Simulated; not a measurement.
The reference is GeO$_{2}$ in the rutile structure (space group P4_2/mnm, No. 136; a = 4.488 Å, c = 2.905 Å). Axes: x, y, z lie along a, b, c of the conventional cell.

(Cell as relaxed with PBE.)

Levels (PAW): PBE (420 eV, spin-orbit coupling left out); r2SCAN (500 eV, scalar-relativistic without spin-orbit coupling).

Each level relaxes its own structure.

```json
[
 {"base": "volume per atom", "PBE": "9.75 Å³", "r2SCAN": "9.31 Å³"},
 {"base": "lattice parameter a", "PBE": "4.488 Å", "r2SCAN": "4.411 Å"},
 {"base": "band gap", "PBE": "1.23 eV", "r2SCAN": "2.51 eV"}
]
```

Modification: strain tensor (xx, yy, zz, yz, xz, xy) = (−1.45, +0.60, −0.86, −1.68, −1.45, +0.39) %; the atoms relax in the strained cell.

| quantity | PBE | r2SCAN |
|---|---|---|
| pressure (mean of the normal stresses, compression positive) | 4.33 GPa | ? |
| valence-band top at Γ (three highest levels, from the VBM) | 0.00, -0.74, -0.84 eV | ? |
| electron mass | 0.25 mₑ along x, 0.23 mₑ along y, 0.20 mₑ along z (at Γ) | ? |

**Question.** Given the PBE results, estimate those of r2SCAN.

**Answer.** 
- pressure (mean of the normal stresses, compression positive), r2SCAN: 5.20 GPa
- valence-band top at Γ (three highest levels, from the VBM), r2SCAN: 0.00, -0.77, -0.88 eV
- electron mass, r2SCAN: 0.31 mₑ along x, 0.29 mₑ along y, 0.24 mₑ along z (at Γ)

PBE's pressure lies 0.87 GPa below r2SCAN's. Neither level is exact; r2SCAN is the comparison here, not a measurement.

Effective masses come from finite differences of ±0.01 Å⁻¹. No phonon test of stability was made.
